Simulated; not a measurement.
Faces of rock-salt HfC in 1x1 cells, as slabs relaxed from ideal cuts; for each face the lowest of the symmetric, stoichiometric cuts and spin starts that were computed. The slabs keep the symmetry of their cuts; real faces may buckle, or reconstruct in larger cells. No spin-orbit coupling, no Hubbard U.

The numbers are results of PBE (plane waves to 420 eV, PAW), not measurements.

| face | cell area (Å²) | outermost plane spacing of the ideal cut (Å) | γ unrelaxed (J/m²) | γ relaxed (J/m²) | work function, top face (eV) |
|---|---|---|---|---|---|
| (100) | 10.82 | 2.33 | 1.82 | ? | 4.09 |
| (110) | 15.30 | 1.64 | 3.82 | 3.57 | ? |
| (210) | 24.19 | 1.04 | 3.12 | ? | 3.73 |
| (211) | 26.50 | 0.95 | 4.49 | 3.92 | ? |
| (221) | 32.45 | 0.78 | 4.82 | 4.13 | 4.21 |

Some entries are withheld; supply them.


- (100), γ relaxed (J/m²): 1.71
- (110), work function, top face (eV): 3.68
- (210), γ relaxed (J/m²): 2.68
- (211), work function, top face (eV): 3.87
